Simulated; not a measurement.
Hexagonal WC, treated with HSE06 (PAW).

Numerical settings: plane-wave cutoff 520 eV, 12×12×12 k mesh, Fermi–Dirac smearing of a width set by the program, no spin polarisation, scalar-relativistic PAW data made under PBE.

Computed at the level's own relaxed cell.

Elastic tensor (GPa, Voigt notation, ions relaxed):

```
  793.5   244.7   174.8     0.0     0.0     0.0
  244.7   793.5   174.8     0.0     0.0     0.0
  174.8   174.8  1067.7     0.0     0.0     0.0
    0.0     0.0     0.0   342.9     0.0     0.0
    0.0     0.0     0.0     0.0   342.9     0.0
    0.0     0.0     0.0     0.0     0.0   274.4
```

### Question
Work out the Voigt, Reuss and Hill averages of the bulk and shear moduli, Young's modulus and Poisson's ratio from the printed constants.

### Answer
K_V = [C11 + C22 + C33 + 2(C12 + C13 + C23)]/9 = [2654.7 + 2 × 594.3]/9 = 427.0 GPa. G_V = [2654.7 − 594.3 + 3 × 960.2]/15 = 329.4 GPa. From the compliances S = C⁻¹, K_R = 423.3 and G_R = 321.2 GPa. Hill means: K = 425.1, G = 325.3 GPa. E = 9KG/(3K + G) = 778 GPa, ν = (3K − 2G)/(6K + 2G) = 0.20, K/G = 1.31.

Note: hybrids on metals are sensitive to the k mesh.

Spin–orbit coupling is not included.

Computed values are for the static lattice.
